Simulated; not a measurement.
A periodic cell of Os (hcp) whose third vector is tilted, so that it holds one planar fault; atoms relaxed along the normal.

```xyz
12
Lattice="2.7543 0.0000 0.0000 0.0000 4.3474 0.0000 1.8362 0.0000 14.3115" Properties=species:S:1:pos:R:3 pbc="T T T"
Os     1.3771     0.0000     0.8587
Os     1.3771     2.1737    13.4528
Os     0.0000     0.0000    12.6018
Os     0.0000     2.1737     1.7098
Os     1.3771     0.0000     5.5902
Os     1.3771     2.1737     4.0061
Os     0.0000     0.0000     3.2128
Os     0.0000     2.1737     6.3780
Os     1.3771     0.0000    10.3055
Os     1.3771     2.1737     8.7214
Os     0.0000     0.0000     7.9336
Os     0.0000     2.1737    11.0988
```

k-points: Γ-centred 15×9×3 mesh; occupations: Fermi-Dirac, 0.10 eV; spin polarisation not allowed. Scalar-relativistic, no spin-orbit coupling.

### Question
By how much is the crystal slipped, and what fault energy does PBE give against the unslipped cell?

### Answer
On the prismatic {10-10} plane the upper crystal moved by 8/12 of 1/3<11-20>, a shift of (1.84, 0.00) Å; the fault energy is 1530 mJ/m² at the held height of the stack.
